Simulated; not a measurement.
# Response to strain in ZrC

Take ZrC in the rock salt structure (space group Fm-3m, No. 225; a = 4.709 Å; relaxed with 0.1 eV smearing) as the base. Axes: x, y, z lie along the cube axes.

Strains are applied to the cell and any free atomic positions relax; under biaxial strain the out-of-plane vector relaxes too.

Method: PBE (PAW; 420 eV plane waves; scalar-relativistic without spin-orbit coupling).

Notes on the quantities. energy relative to the base: free energy F.

| biaxial strain, plane normal [111], relaxed out of plane (%) | energy relative to the base (meV/atom) |
|---|---|
| -2.5 | 25.7 |
| -2.08 | 17.6 |
| -1.67 | 11.3 |
| -1.25 | ? |
| -0.83 | 2.7 |
| -0.42 | 0.7 |
| 0 | 0.0 |

Problem. Fit ΔE = Aε² + Bε³ (ε in %) to the rows shown and predict the withheld row.

Solution. Least squares on the printed values gives A = 3.89 and B = -0.087 meV/atom (largest residual 0.0 meV/atom); this predicts 6.3 meV/atom, and the run gives 6.3 meV/atom, in agreement.

Whether these cells are dynamically stable was not tested. All final runs are without spin polarisation.
